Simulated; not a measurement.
Consider Pt in the fcc (Cu type) structure (space group Fm-3m, No. 225; a = 3.972 Å; relaxed with 0.1 eV smearing). Axes: x, y, z lie along the cube axes.

Structures relaxed with PBE, scalar-relativistic without spin-orbit coupling.

Base:

Simulated powder pattern, Cu Kα1, λ = 1.54056 Å (kinematic, ideal powder, no thermal factors, no anomalous dispersion; the 10 strongest lines at most, above 2 %, up to 2θ = 90°):

```
2θ (°)  I/Imax (%)    hkl
------  ----------  -----
39.25          100  (111)
45.64           49  (200)
66.53           33  (220)
80.06           40  (311)
84.41           12  (222)
```

After one change:

Simulated powder pattern, Cu Kα1, λ = 1.54056 Å (kinematic, ideal powder, no thermal factors, no anomalous dispersion; the 10 strongest lines at most, above 2 %, up to 2θ = 90°):

```json
[
 {"2θ (°)": "38.40", "I/Imax (%)": "100"},
 {"2θ (°)": "40.17", "I/Imax (%)": "88"},
 {"2θ (°)": "45.64", "I/Imax (%)": "31"},
 {"2θ (°)": "45.72", "I/Imax (%)": "62"},
 {"2θ (°)": "66.59", "I/Imax (%)": "41"},
 {"2θ (°)": "78.48", "I/Imax (%)": "26"},
 {"2θ (°)": "79.52", "I/Imax (%)": "13"},
 {"2θ (°)": "80.66", "I/Imax (%)": "12"},
 {"2θ (°)": "81.90", "I/Imax (%)": "24"},
 {"2θ (°)": "82.26", "I/Imax (%)": "12"}
]
```

Problem. Which change produced these results?
A) uniaxial stress, 3 GPa tension along x
B) isotropic strain +2.20 %
C) tensor shear ε_xz = −3.25 %
D) biaxial strain −4.02 %, plane normal [001], relaxed out of plane

Solution. C, tensor shear ε_xz = −3.25 %. Its volume per atom is 15.65 Å³ against 15.67 Å³, and its space group is Immm (No. 71).

Stability under load was not tested beyond the relaxation. The final runs are not spin-polarised. Pt lies near a magnetic instability that expansion can trigger; it was not tested.
